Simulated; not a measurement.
Start of a relaxation of WC-type MoN (1 0 0) on Si0.5Ge0.5, ordered in pairs of (001) planes (0 0 1) (film strained to the substrate, started from cuts of the bulks and a machine-learned relaxation), prepared with a machine-learned potential:

```yaml
crystal:
  lattice:
    - [3.95784, 0.00000, 0.02634]
    - [0.00000, 3.96328, -0.04136]
    - [-1.47294, -1.92428, 25.25547]
  atoms:
    - { symbol: Ge, position: [0.03028, 0.96656, 0.01484] }
    - { symbol: Ge, position: [0.53552, 0.01299, 0.09390] }
    - { symbol: Ge, position: [0.09474, 0.10768, 0.25571] }
    - { symbol: Ge, position: [0.61351, 0.14315, 0.31474] }
    - { symbol: Ge, position: [0.13797, 0.21808, 0.48329] }
    - { symbol: Ge, position: [0.65169, 0.44712, 0.53359] }
    - { symbol: Si, position: [0.55941, 0.54407, 0.14769] }
    - { symbol: Si, position: [0.07684, 0.57559, 0.19919] }
    - { symbol: Si, position: [0.62449, 0.67281, 0.37141] }
    - { symbol: Si, position: [0.13992, 0.69324, 0.42401] }
    - { symbol: Mo, position: [0.17498, 0.42702, 0.59969] }
    - { symbol: Mo, position: [0.68401, 0.95384, 0.60362] }
    - { symbol: N, position: [0.44371, 0.22447, 0.66624] }
    - { symbol: N, position: [0.94959, 0.72731, 0.66589] }
    - { symbol: Mo, position: [0.45784, 0.73951, 0.70074] }
    - { symbol: Mo, position: [0.96102, 0.25385, 0.70192] }
    - { symbol: N, position: [0.72965, 0.53749, 0.76858] }
    - { symbol: N, position: [0.22947, 0.03195, 0.76844] }
    - { symbol: Mo, position: [0.73759, 0.05890, 0.80407] }
    - { symbol: Mo, position: [0.24330, 0.55002, 0.80400] }
    - { symbol: N, position: [0.01463, 0.84271, 0.86842] }
    - { symbol: N, position: [0.51005, 0.33725, 0.87004] }
    - { symbol: Mo, position: [0.02087, 0.36521, 0.90520] }
    - { symbol: Mo, position: [0.52897, 0.85586, 0.90534] }
    - { symbol: N, position: [0.28909, 0.13859, 0.96261] }
    - { symbol: N, position: [0.80331, 0.65049, 0.96400] }
```

The numbers are results of PBE (plane waves to 420 eV, PAW), not measurements. Spin–orbit coupling is left out; the runs are not spin-polarised. Its k-point mesh 8×8×1, Fermi–Dirac width 0.05 eV.

Held fixed: cell quantities a, b, gamma; free forces relaxed under 0.04 eV/Å.

Question: What does it relax into, and how much energy is released?

Answer: The energy falls by 0.733 eV, and the end has space group P1.

```yaml
crystal:
  lattice:
    - [3.95750, 0.00060, 0.05802]
    - [0.00072, 3.96199, -0.10911]
    - [-1.26951, -2.35793, 25.03305]
  atoms:
    - { symbol: Ge, position: [0.03814, 0.95831, 0.01937] }
    - { symbol: Ge, position: [0.55268, 0.00638, 0.08183] }
    - { symbol: Ge, position: [0.09125, 0.13404, 0.24778] }
    - { symbol: Ge, position: [0.60471, 0.18102, 0.30693] }
    - { symbol: Ge, position: [0.13461, 0.30578, 0.47211] }
    - { symbol: Ge, position: [0.64801, 0.37592, 0.53340] }
    - { symbol: Si, position: [0.56640, 0.54979, 0.13828] }
    - { symbol: Si, position: [0.07855, 0.59092, 0.19177] }
    - { symbol: Si, position: [0.61775, 0.72420, 0.36306] }
    - { symbol: Si, position: [0.12996, 0.76350, 0.41645] }
    - { symbol: Mo, position: [0.15794, 0.35815, 0.60571] }
    - { symbol: Mo, position: [0.72070, 0.92481, 0.60614] }
    - { symbol: N, position: [0.45719, 0.18818, 0.67122] }
    - { symbol: N, position: [0.96525, 0.68786, 0.67138] }
    - { symbol: Mo, position: [0.46910, 0.71563, 0.70609] }
    - { symbol: Mo, position: [0.97027, 0.21742, 0.70653] }
    - { symbol: N, position: [0.73462, 0.51706, 0.77286] }
    - { symbol: N, position: [0.23342, 0.01792, 0.77363] }
    - { symbol: Mo, position: [0.73788, 0.04380, 0.80771] }
    - { symbol: Mo, position: [0.24371, 0.54539, 0.80782] }
    - { symbol: N, position: [0.00429, 0.84381, 0.87173] }
    - { symbol: N, position: [0.50577, 0.34552, 0.87407] }
    - { symbol: Mo, position: [0.01335, 0.37221, 0.90823] }
    - { symbol: Mo, position: [0.51364, 0.87386, 0.91043] }
    - { symbol: N, position: [0.25998, 0.16464, 0.96632] }
    - { symbol: N, position: [0.79324, 0.66966, 0.96633] }
```
